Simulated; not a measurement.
A set of cells, compared by their work function (top / bottom face where they differ).

Cell A: a slab of composition Al48H2, 50 atoms, rectangular cell of 8.10 × 8.59 Å (69.6 Å²), symmetry Pmm2, 12.9 Å thick under 17 Å of vacuum, in-plane vectors held at the given values, so it may be strained; planes from bottom to top: Al6 × 8 | H2; a model cell; spin state with PBE: run without spin, k-point mesh 5×4×1.
```
Al24H
1.0
    8.10000     0.00000     0.00000
    0.00000     8.59135     0.00000
    0.00000     0.00000    29.52324
Al H
48 2
Direct
  0.25000   0.16674   0.27613
  0.75000   0.16669   0.27616
  0.25000   0.49993   0.27613
  0.75000   0.49998   0.27616
  0.25000   0.83333   0.27614
  0.75000   0.83333   0.27613
  0.00000   0.00000   0.32051
  0.50000   0.00000   0.32051
  0.00002   0.33333   0.32052
  0.49998   0.33333   0.32052
  0.00000   0.66667   0.32051
  0.50000   0.66667   0.32051
  0.25000   0.16667   0.36991
  0.75000   0.16667   0.36993
  0.25000   0.49999   0.36991
  0.75000   0.50000   0.36993
  0.25000   0.83333   0.36993
  0.75000   0.83333   0.36990
  0.99996   0.99999   0.41665
  0.50004   0.99999   0.41665
  0.00003   0.33333   0.41665
  0.49997   0.33333   0.41665
  0.99996   0.66667   0.41665
  0.50004   0.66667   0.41665
  0.25000   0.16668   0.46603
  0.75000   0.16666   0.46605
  0.25000   0.49999   0.46603
  0.75000   0.50001   0.46605
  0.25000   0.83333   0.46604
  0.75000   0.83333   0.46604
  0.00004   0.00001   0.51279
  0.49996   0.00001   0.51279
  0.99999   0.33333   0.51277
  0.50001   0.33333   0.51277
  0.00004   0.66665   0.51279
  0.49996   0.66665   0.51279
  0.25000   0.16664   0.56219
  0.75000   0.16666   0.56218
  0.25000   0.50002   0.56219
  0.75000   0.50000   0.56218
  0.25000   0.83333   0.56224
  0.75000   0.83333   0.56217
  0.99998   0.00001   0.60654
  0.50002   0.00001   0.60654
  0.00001   0.33333   0.60656
  0.49999   0.33333   0.60656
  0.99998   0.66666   0.60654
  0.50002   0.66666   0.60654
  0.25000   0.78959   0.71407
  0.25000   0.87708   0.71407
```

Cell B: a slab of composition Al48H2, 50 atoms, rectangular cell of 8.10 × 8.59 Å (69.6 Å²), symmetry Pmm2, 11.4 Å thick under 16 Å of vacuum, in-plane vectors held at the given values, so it may be strained; planes from bottom to top: Al6 × 8 | H2; a model cell; spin state with PBE: run without spin, k-point mesh 5×4×1.
```xyz
50
Lattice="8.1000 0.0000 0.0000 0.0000 8.5913 0.0000 0.0000 0.0000 27.2232" Properties=species:S:1:pos:R:3 pbc="T T T"
Al     2.0382     1.4298     8.1428
Al     6.0618     1.4298     8.1428
Al     2.0382     4.2978     8.1428
Al     6.0618     4.2978     8.1428
Al     2.0276     7.1595     8.1430
Al     6.0724     7.1595     8.1430
Al     0.0000     0.0048     9.4279
Al     4.0500    -0.0012     9.4489
Al     0.0000     2.8638     9.4168
Al     4.0500     2.8638     9.4477
Al     0.0000     5.7228     9.4279
Al     4.0500     5.7288     9.4489
Al     2.0209     1.4323    10.9029
Al     6.0791     1.4323    10.9029
Al     2.0209     4.2953    10.9029
Al     6.0791     4.2953    10.9029
Al     2.0234     7.1595    10.8994
Al     6.0766     7.1595    10.8994
Al     0.0000    -0.0044    12.2786
Al     4.0500    -0.0024    12.2690
Al     0.0000     2.8638    12.2636
Al     4.0500     2.8638    12.2661
Al     0.0000     5.7319    12.2786
Al     4.0500     5.7300    12.2690
Al     2.0493     1.4191    13.7226
Al     6.0507     1.4191    13.7226
Al     2.0493     4.3084    13.7226
Al     6.0507     4.3084    13.7226
Al     2.0515     7.1595    13.7390
Al     6.0485     7.1595    13.7390
Al     0.0000     0.0037    15.0799
Al     4.0500    -0.0100    15.1282
Al     0.0000     2.8638    15.0210
Al     4.0500     2.8638    15.1050
Al     0.0000     5.7238    15.0799
Al     4.0500     5.7376    15.1282
Al     2.0295     1.4348    16.5492
Al     6.0705     1.4348    16.5492
Al     2.0295     4.2927    16.5492
Al     6.0705     4.2927    16.5492
Al     1.9874     7.1595    16.5945
Al     6.1126     7.1595    16.5945
Al     0.0000     0.0827    17.9172
Al     4.0500    -0.0034    17.8710
Al     0.0000     2.8638    17.7233
Al     4.0500     2.8638    17.8704
Al     0.0000     5.6449    17.9172
Al     4.0500     5.7309    17.8710
H      0.0000     5.7683    19.5135
H      0.0000     8.5506    19.5135
```

Plane-wave PAW calculations with the program, its PAW set soft_1, cutoff 420 eV, 500 eV for r2SCAN. The structures are at rest with PBE+D3(BJ), within the held lattices; other levels are single points on them. Neutral cells; Fermi-Dirac smearing of at most 0.10 eV in the solids, energies taken to zero width. The lattices are those relaxed with PBE+D3(BJ) or held as stated, so at other levels the solids can be strained, which adds to the spread. Larger cells are relaxed from a start prepared with the learned potential CHGNet, on a coarser mesh till forces fall under 0.03 eV/Å, which some starts already meet. The structures are the rest points that the relaxations reached, not proven lowest. Values are for these cell sizes. A dispersion term ran beside these levels; it doesn't touch the electrons. Vacuum level less Fermi level; the slabs are metallic.

### Question
What does PBE give for the work function (top / bottom face where they differ) of each cell (eV)?

### Answer
```csv
cell,PBE
A,4.16
B,4.63 / 4.11
```

With PBE the top face's value of B exceeds that of A by 0.47 eV.

### Question
How do the other levels compare?

### Answer
```tsv
system	r2SCAN
A	4.21 / 4.23
B	4.71 / 4.16
```

With r2SCAN the top face's value of B exceeds that of A by 0.5 eV.
